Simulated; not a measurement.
Step 1 of the relaxation of Zn interstitial in zinc-blende InP, charge +2: positions (Å) and forces (eV/Å). Calculation: PBE, PAW (plane waves to 420 eV). 2×2×2 shifted k-points, no spin polarisation. The relaxation began from host sites, with small random moves. Other starts of this defect can end lower.

```
65
Lattice="11.9200 0.0000 0.0000 0.0000 0.0000 -11.9200 0.0000 11.9200 0.0000" Properties=species:S:1:pos:R:3:forces:R:3 pbc="T T T"
In     0.0331    -0.0023     0.0500   -1.3058   -1.0985    0.9159
In    -0.0369     2.9351    -2.9650   -0.4478    1.6145   -1.3202
In     3.0172     3.0166     0.0295    0.7669    0.3277    0.6547
In     2.9568    -0.0225    -2.9294    1.7275   -0.9136   -1.6821
P      1.5405     4.4587    -1.4597   -0.4674   -0.2440   -0.2232
P      1.5147     1.4592    -4.4248   -0.1742    0.1774   -0.0913
P      4.4739     1.4319    -1.4755   -0.2648    0.5665   -0.0614
P      4.4615     4.4722    -4.4682    0.0410   -0.0955   -0.0005
In    -0.0016     5.9590     0.0088   -0.1719    0.0706    0.0790
In     0.0040     8.9334    -2.9846   -0.2702    0.0071   -0.2707
In     2.9815     8.9422    -0.0086    0.2366   -0.0966    0.2855
In     2.9862     5.9630    -2.9859    0.2030    0.0994   -0.2149
P      1.5186    10.4700    -1.5243   -0.5192   -0.4251    0.5455
P      1.4967     7.4536    -4.4749    0.0155   -0.0168    0.1474
P      4.4758     7.4505    -1.4969   -0.1357   -0.0142    0.0628
P      4.4702    10.4380    -4.4741   -0.1476    0.0715    0.2272
In    -0.0071    -0.0048    -5.9573   -0.0850   -0.2098   -0.0590
In     0.0040     2.9869    -8.9357   -0.2180    0.1792    0.0632
In     2.9809     2.9711    -5.9604    0.1652    0.2432   -0.0162
In     2.9857     0.0034    -8.9461    0.4482   -0.4796    0.3786
P      1.4895     4.4790    -7.4499    0.0647   -0.1912    0.0251
P      1.5296     1.4623   -10.3944   -0.2233    0.5152   -0.4446
P      4.4769     1.4916    -7.4445   -0.1210   -0.0491   -0.0356
P      4.4702     4.4625   -10.4251    0.1454    0.1577    0.0729
In     0.0084     5.9594    -5.9569   -0.0910    0.0846   -0.0523
In     0.0038     8.9480    -8.9384   -0.0117   -0.1163    0.0274
In     2.9870     8.9418    -5.9654    0.0459   -0.0083   -0.0017
In     2.9754     5.9666    -8.9440    0.1028    0.0352    0.0967
P      1.4951    10.4229    -7.4522   -0.0027    0.2221    0.0155
P      1.4870     7.4416   -10.4311    0.0176    0.1692   -0.1449
P      4.4741     7.4578    -7.4518   -0.0308   -0.1216   -0.0058
P      4.4742    10.4367   -10.4344   -0.0717   -0.0652   -0.0092
In     5.9578    -0.0071    -0.0050    0.2244   -0.2931    0.3937
In     5.9569     2.9742    -2.9861    0.0211    0.1485   -0.1458
In     8.9401     2.9861     0.0066   -0.0121    0.0884    0.1704
In     8.9429     0.0059    -2.9739   -0.2237   -0.4126   -0.3531
P      7.4543     4.4643    -1.4846   -0.0672   -0.1230   -0.0605
P      7.4553     1.4852    -4.4755   -0.0045    0.0491    0.1525
P     10.4526     1.4903    -1.5456   -0.0824   -0.2382    0.8951
P     10.4361     4.4671    -4.4759    0.0848   -0.1195    0.1882
In     5.9683     5.9621    -0.0028    0.0026    0.0408    0.0707
In     5.9603     8.9439    -2.9719    0.0229   -0.0334   -0.1926
In     8.9318     8.9373     0.0025   -0.0286   -0.0285   -0.0610
In     8.9353     5.9557    -2.9736    0.0072    0.0786   -0.1216
P      7.4411    10.4302    -1.4885    0.1500    0.1276    0.0077
P      7.4531     7.4572    -4.4744    0.0136   -0.0248    0.0789
P     10.4322     7.4585    -1.4919    0.1176   -0.0728    0.0483
P     10.4253    10.4376    -4.4711    0.0728   -0.0304    0.1124
In     5.9677    -0.0046    -5.9589    0.0180   -0.0348   -0.0622
In     5.9646     2.9724    -8.9417    0.0237    0.0844    0.1079
In     8.9385     2.9747    -5.9671   -0.0162    0.0694   -0.0161
In     8.9401    -0.0070    -8.9344   -0.0266    0.0731    0.0062
P      7.4557     4.4716    -7.4568   -0.0662   -0.0630    0.0478
P      7.4414     1.4903   -10.4273    0.1322   -0.0823   -0.1709
P     10.4383     1.4919    -7.4472    0.0768   -0.0214   -0.0518
P     10.4294     4.4789   -10.4289    0.1097   -0.1921   -0.0700
In     5.9684     5.9630    -5.9606   -0.0168    0.0117   -0.0182
In     5.9611     8.9311    -8.9411   -0.0126    0.0772    0.0010
In     8.9443     8.9441    -5.9668   -0.0240   -0.0444    0.0031
In     8.9385     5.9512    -8.9390    0.0199    0.1570    0.0772
P      7.4530    10.4261    -7.4575   -0.0338    0.0029    0.0296
P      7.4542     7.4543   -10.4233   -0.0069   -0.0855   -0.0472
P     10.4368     7.4558    -7.4506   -0.0146   -0.0726   -0.0252
P     10.4292    10.4261   -10.4381    0.1108    0.1298   -0.0585
Zn     1.4590     1.4436    -1.4679    0.2078    0.4383    0.1001
```

The cell's energy here lies 2.00 eV above the relaxed end, reached after 21 steps.
